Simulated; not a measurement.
The program is run on a (111) slab of Sn (cut from a parent of space group no. 141; 16 atoms in the cell), and the run fails. The aim is a self-consistent single point with DFT, PBEsol, plane waves, PAW files made with PBE.

This input was run:

Input:
```yaml
crystal:
  lattice:
    - [6.554030, 0.000000, 0.000000]
    - [-1.496461, 6.380901, 0.000000]
    - [0.000000, 0.000000, 19.507200]
  atoms:
    - { symbol: Sn, position_ang: [-0.153855, 2.719342, 6.267702] }
    - { symbol: Sn, position_ang: [-0.527971, 5.613266, 6.901491] }
    - { symbol: Sn, position_ang: [3.123162, 0.121945, 5.000007] }
    - { symbol: Sn, position_ang: [2.749046, 3.015869, 5.633796] }
    - { symbol: Sn, position_ang: [1.342611, 1.533228, 8.802897] }
    - { symbol: Sn, position_ang: [0.968495, 4.427152, 9.436706] }
    - { symbol: Sn, position_ang: [3.123167, 5.316733, 7.535300] }
    - { symbol: Sn, position_ang: [4.245511, 1.829755, 8.169108] }
    - { symbol: Sn, position_ang: [2.839068, 0.347121, 11.338092] }
    - { symbol: Sn, position_ang: [2.464952, 3.241045, 11.971998] }
    - { symbol: Sn, position_ang: [4.619624, 4.130625, 10.070494] }
    - { symbol: Sn, position_ang: [5.741969, 0.643648, 10.704303] }
    - { symbol: Sn, position_ang: [2.839073, 5.541908, 13.873404] }
    - { symbol: Sn, position_ang: [3.961418, 2.054931, 14.507193] }
    - { symbol: Sn, position_ang: [-0.437940, 2.944511, 12.605806] }
    - { symbol: Sn, position_ang: [-0.812057, 5.838435, 13.239595] }
basis:
  ecutwfc: 60
kpoints:
  mp_grid: { grid: [3, 3, 1] }
hamiltonian:
  xc: pbesol
  pseudopotentials: { paw: { folder: ./paw }, kind: paw }
scf:
  occupations: { method: cold, width: 0.1 }
output:
  forces: true
  eigenvalues: true
  stress: true
```

Output, abridged:

```
SCF iter   1: F=—  HF=-91198.079390 eV  |F-HF|=—  |Δ(HF+E_count)|=         —  Δρ=8.78e-1  dr2=7.35e3  ethr=3.10e-3  ⟨swp⟩=7.2  Hψ=3301  notcnv=0
all-band conjugate gradients solve this SCF's bands
preconditioner: auto → LDOS
SCF iter   2: F=—  HF=-88300.871352 eV  |F-HF|=—  |Δ(HF+E_count)|=    2.90e3  S|Δr|=    0.00e0  Δρ=2.23e-1  dr2=5.41e2  ethr=3.10e-3  ⟨swp⟩=18.0  Hψ=8880  notcnv=0  defer=50
   [... lines left out ...]
SCF iter  16: F=—  HF=-87765.318707 eV  |F-HF|=—  |Δ(HF+E_count)|=   1.12e-6  S|Δr|=    0.00e0  Δρ=1.35e-5  dr2=1.62e-6  ethr=2.45e-9  ⟨swp⟩=1.0  Hψ=618  notcnv=0  defer=57
SCF iter  17: F=—  HF=-87765.318706 eV  |F-HF|=—  |Δ(HF+E_count)|=   4.05e-7  S|Δr|=    0.00e0  Δρ=4.02e-6  dr2=1.22e-7  ethr=7.23e-10  ⟨swp⟩=3.2  Hψ=1089  notcnv=0  defer=57
SCF iter  18: F=-87765.318706 eV  HF=-87765.318706 eV  |F-HF|=2.72e-9  |Δ(HF+E_count)|=   3.60e-8  S|Δr|=    0.00e0  Δρ=4.49e-7  dr2=3.39e-9  ethr=4.46e-11  ⟨swp⟩=17.8  Hψ=3883  notcnv=0
Error: refused after 18 iterations: one_centre_occupation = 2.10e0 (threshold 2.00e0); read on the Sn atom at site 13 (counted from 0), in its partial waves of l = 1. The loop had accepted its state. The figure is how many electrons the atom's PAW partial-wave expansion lays in one spin orbital inside its sphere. Of a state that the partial waves describe, at an atom whose sphere does not reach far into another's, it is at most what a level can hold: about one, and more with the corrected tetrahedra; the threshold leaves room over one. Most likely the run has filled a ghost state, a level that the dataset's projectors bind and the atom lacks (a dataset that is sound under one [...]
```

Problem. What caused this, and what should be changed?

Solution. The fault is this: a cutoff meant in Ry typed as a bare number, read as eV. A bare number is read in the key's own unit, and eV, Ry (13.6 eV) and Ha (27.2 eV) lie far apart, so the setting ends up far from the one that was meant. To fix it, give the cutoff in eV: either convert the value that was meant, or set the default of 420 eV, as below (which is not 60 Ry converted). The run ended without a result after 18 iterations.

The sound input it was made from differs as follows (other fixes are possible):
```diff
-  ecutwfc: 60
+  ecutwfc: 420.0
```

With that input, the run converged in 9 iterations: free energy E − TS (on the zero of these files) -95193.7004 eV; Fermi level (on the code's own zero) 3.71 eV; pressure averaged over the cell with its vacuum -0.60 GPa; largest force (vector length) 0.531 eV/Å (DFT, PBEsol, plane waves, PAW files made with PBE).

On the sound input: the starting cell comes from a database of computed structures (which also holds hypothetical and non-ambient phases and stackings), without a prior relaxation at this level. The slab is cut from that crystal, and its faces are unrelaxed. Its lattice was rescaled in the plane by a random factor within 2.5 % of one.
